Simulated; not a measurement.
The parent structure is TiAl3 (space group I4/mmm, No. 139; a = 3.816 Å, c = 8.551 Å).

Perturbation: full substitution Al → Tl, then cell and atoms are relaxed.

Levels (PAW): PBEsol (420 eV, no SOC); r2SCAN (500 eV, scalar-relativistic without spin-orbit coupling).

The geometry is relaxed with PBEsol.

| Property | Result |
|---|---|
| PBEsol pressure | 0.0 GPa |

**Question.** Predict the pressure from r2SCAN.

**Answer.** The pressure goes from zero to 2.1 GPa.

Single points use the geometry relaxed with PBEsol. Their cutoffs differ, which shifts pressures a little. Stability against distortions was not tested. As relaxed here, TiTl3 is a hypothetical phase, not in the database extracts checked. The final runs are not spin-polarised. TiTl3 has a high density of states at the Fermi level and may be magnetic at this level.
